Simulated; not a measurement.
Consider KTaO$_{3}$ in the cubic perovskite structure (space group Pm-3m, No. 221; a = 4.0244 Å).

The other end (x = 1) is KTaS3 in the cubic perovskite structure (space group Pm-3m, No. 221; a hypothetical phase, not in the database extracts checked): 23.04 Å³/atom, gap zero; this end may not be an ambient phase.

Calculations: PBE/PAW, scalar-relativistic without spin-orbit coupling.

Base values:

- Band gap: 2.16 eV

One thing is altered: a fraction x = 0.667 of the O sites is given to S, ordered in a cell of 10 atoms (starting symmetry Amm2) and fully relaxed.

Tabulated Pauling electronegativity and covalent radius: O 3.44, 0.66 Å; S 2.58, 1.05 Å.

Starting cell:

```
CELL_PARAMETERS angstrom
     -4.61882     0.00000     0.00000
      0.00000    -4.61882    -4.61882
      0.00000    -4.61882     4.61882
ATOMIC_POSITIONS crystal
  K  0.00000 0.00000 0.00000
  K  0.00000 0.50000 0.50000
  Ta 0.50000 0.50000 0.00000
  Ta 0.50000 0.00000 0.50000
  S  0.00000 0.50000 0.00000
  O  0.00000 0.00000 0.50000
  S  0.50000 0.75000 0.75000
  O  0.50000 0.25000 0.25000
  S  0.50000 0.75000 0.25000
  S  0.50000 0.25000 0.75000
```

### Question
Estimate the effect on the mixing energy, band gap, gap character and deviation of the volume from the linear.

### Answer
The mixing energy comes out as +0.05 eV/atom (to 0.01 eV only: unlike meshes or grids) (against an end that may be hypothetical); the band gap decreases by 1.43 eV (2.16 eV → 0.73 eV); the gap character (in this cell's own zone, which can be folded) is indirect, T → Γ; the deviation of the volume from the linear (Vegard-type) interpolation amounts to +16.7 %.

These are small ordered cells, not random alloys; other orderings at the same x differ. Spin-orbit coupling, missing from the scalar runs, can matter with Ta. Stability against distortions was not tested. All final runs are without spin polarisation. KTaS3 has a high density of states at the Fermi level and may be magnetic at this level. Under x(S) = 0.667, 10 atoms, Amm2 the cell changed shape so far that it is another structure. k-point labels follow each cell's own Brillouin zone.
